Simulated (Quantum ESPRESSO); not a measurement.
Worked example: self-consistent single point of N₂ (P2_13, 8 atoms in the cell) in Quantum ESPRESSO.

Method: PBE, GBRV 1.5 ultrasoft (PBE) pseudopotentials (plane waves; Quantum ESPRESSO).

The change in words: lattice scaled by 0.98. Reference geometry:
```yaml
crystal:
  lattice:
    - [5.81510, 0.00000, 0.00000]
    - [0.00000, 5.81510, 0.00000]
    - [0.00000, 0.00000, 5.81510]
  atoms:
    - { symbol: N, position: [0.06390, 0.06390, 0.06390] }
    - { symbol: N, position: [0.43610, 0.93610, 0.56390] }
    - { symbol: N, position: [0.56390, 0.43610, 0.93610] }
    - { symbol: N, position: [0.93610, 0.56390, 0.43610] }
    - { symbol: N, position: [0.95414, 0.95414, 0.95414] }
    - { symbol: N, position: [0.54586, 0.04586, 0.45414] }
    - { symbol: N, position: [0.45414, 0.54586, 0.04586] }
    - { symbol: N, position: [0.04586, 0.45414, 0.54586] }
```

Reference input (self-consistent single point, DFT, PBE, plane waves, GBRV 1.5 ultrasoft (PBE) pseudopotentials): ecutwfc = 40 Ry; ecutrho = 200 Ry; occupations = smearing; smearing = fermi-dirac; degauss = 0.00147 Ry; potentials = {N: n_pbe_v1.2.uspp.F.UPF}; K_POINTS = automatic 6 6 6 0 0 0; conv_thr = 1e-08 Ry; mixing_beta = 0.4. This run's input differs from it in these lines:

```diff
@@ -36,5 +36,5 @@
 CELL_PARAMETERS angstrom
-   5.81510000     0.00000000     0.00000000
-   0.00000000     5.81510000     0.00000000
-   0.00000000     0.00000000     5.81510000
+   5.69879800     0.00000000     0.00000000
+   0.00000000     5.69879800     0.00000000
+   0.00000000     0.00000000     5.69879800
```

Output, abridged:

```
     Self-consistent Calculation

     iteration #  1     ecut=    40.00 Ry     beta= 0.40

     total energy              =    -161.11203371 Ry
     estimated scf accuracy    <       0.63564747 Ry

     iteration #  2     ecut=    40.00 Ry     beta= 0.40

     total energy              =    -161.09206481 Ry
     estimated scf accuracy    <       0.11356529 Ry

     iteration #  3     ecut=    40.00 Ry     beta= 0.40

     total energy              =    -161.10634626 Ry
     estimated scf accuracy    <       0.00798005 Ry

   [... 5 blocks of this kind left out ...]

     iteration #  9     ecut=    40.00 Ry     beta= 0.40

     total energy              =    -161.10724099 Ry
     estimated scf accuracy    <       0.00000001 Ry

     iteration # 10     ecut=    40.00 Ry     beta= 0.40
     End of self-consistent calculation

     the Fermi energy is    -3.9391 ev

!    total energy              =    -161.10724101 Ry
     estimated scf accuracy    <          3.0E-10 Ry
     smearing contrib. (-TS)   =       0.00000000 Ry
     internal energy E=F+TS    =    -161.10724101 Ry

     convergence has been achieved in  10 iterations

     Forces acting on atoms (cartesian axes, Ry/au):

     atom    1 type  1   force =     0.08605407    0.08605407    0.08605407
     atom    2 type  1   force =    -0.08605407   -0.08605407    0.08605407
     atom    3 type  1   force =     0.08605407   -0.08605407   -0.08605407
     atom    4 type  1   force =    -0.08605407    0.08605407   -0.08605407
     atom    5 type  1   force =    -0.08653478   -0.08653478   -0.08653478
   [... lines left out ...]

     Total force =     0.422756     Total SCF correction =     0.000045

          total   stress  (Ry/bohr**3)                   (kbar)     P=       51.64
   0.00035101   0.00000000   0.00000000           51.64        0.00        0.00
   0.00000000   0.00035101   0.00000000            0.00       51.64        0.00
   0.00000000   0.00000000   0.00035101            0.00        0.00       51.64

   JOB DONE.
```

The run converged in 10 iterations. Against the reference run the free energy rises by 25.8 meV/atom, the pressure goes from 0.58 to 5.16 GPa, the largest force goes from 0.320 to 3.854 eV/Å and the gap on the mesh goes from 7.422 to 7.591 eV.

The starting cell comes from a database of computed structures (which also holds hypothetical and non-ambient phases and stackings), without a prior relaxation at this level. For this run, on top of that: lattice scaled by 0.98. The fractional positions are kept, so the stiff N≡N bonds shorten by the same factor as the lattice. Most of the pressure of about 5 GPa and the large forces come from these compressed bonds, not from the squeezing of the molecules against each other, so this isn't the pressure of a relaxed crystal at this volume. Forces in this geometry exceed 1 eV/Å.

Cost on one core of a shared machine: roughly 40 s.
